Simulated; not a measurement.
Starting structure for a constructed model of the (0001) surface of hcp Co, ferromagnetic, (√3x√3)R30° surface alloy, Ag on one Co site of the top plane (bottom of the slab: a bare face, its two planes held).

```
CELL_PARAMETERS angstrom
      3.73938     2.15893     0.00000
     -3.73938     2.15893     0.00000
      0.00000     0.00000    26.50000
ATOMIC_POSITIONS crystal
  Co 0.33333 0.00000 0.30907
  Co 0.66667 0.66667 0.30907
  Co 0.00000 0.33333 0.30907
  Co 0.33333 0.33333 0.38515
  Co 0.66667 0.00000 0.38515
  Co 0.00000 0.66667 0.38515
  Co 0.33333 0.00000 0.46124
  Co 0.66667 0.66667 0.46124
  Co 0.00000 0.33333 0.46124
  Co 0.33333 0.33333 0.53733
  Co 0.66667 0.00000 0.53733
  Co 0.00000 0.66667 0.53733
  Co 0.33333 0.00000 0.61341
  Co 0.66667 0.66667 0.61341
  Co 0.00000 0.33333 0.61341
  Ag 0.33333 0.33333 0.69093
  Co 0.66667 0.00000 0.69093
  Co 0.00000 0.66667 0.69093
```

Level of theory: PBE (plane waves to 420 eV, PAW).

Set-up: 18 atoms, 10.1 Å thick at the start with caps and adatoms (thin: gaps and levels are the slab's own); mesh 10x10x1; 0.1 eV smearing; dipole correction on; 6 atoms held, the rest relaxed; start symmetry kept, larger cells not searched; spin-polarised, no spin-orbit, no U. Held atoms (counted from 1): 1, 2, 3, 4, 5, 6.

Question: Which atoms move most when this structure relaxes, how far, and what energy is gained?

Answer: the energy falls by 0.60 eV. It is one candidate, not shown to be the stable structure of the face. Moves over a fifth of the largest (Å, atoms counted from 1):

| atom | Δx | Δy | Δz |
|---|---|---|---|
| Ag16 | 0.00 | 0.00 | 0.74 |

Path of the relaxation:

| step | E − E_final (eV) | largest force component (eV/Å) |
|---|---|---|
| 1 | 0.597 | 2.126 |
| 2 | 0.351 | 1.252 |
| 3 | 0.158 | 0.786 |
| 4 | 0.034 | 0.272 |
| 5 | 0.001 | 0.051 |
| 6 | 0.000 | 0.006 |
